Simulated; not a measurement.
For L1₂ (Cu3Au-type) Pt3Co, PBE (PAW) gives:

lattice parameter a: 3.885 Å
bulk modulus B0: 228 GPa
magnetic moment on the Co site: 2.01 μB

Q: What does PBE0 (PAW) give for the same quantities?

A: 
- lattice constant a: 3.882 Å (falls by 0.1 %)
- bulk modulus: 219 GPa (drops by 3.9 %)
- magnetic moment on the Co site: 2.49 μB (rises by 0.48 μB)

Changes are worked out from the printed values.

Unless a cell is named, each level is at its own relaxed cell (PBE 14.66, PBE0 14.62 Å³/atom).

Levels without +SOC leave out spin–orbit coupling, which shifts energies and cells of such heavy elements.

Spin-polarised runs: PBE (parallel moments), PBE0 (parallel moments).

The program's density-functional and Hartree–Fock values are scalar-relativistic unless marked +SOC, with PAW data made under PBE.
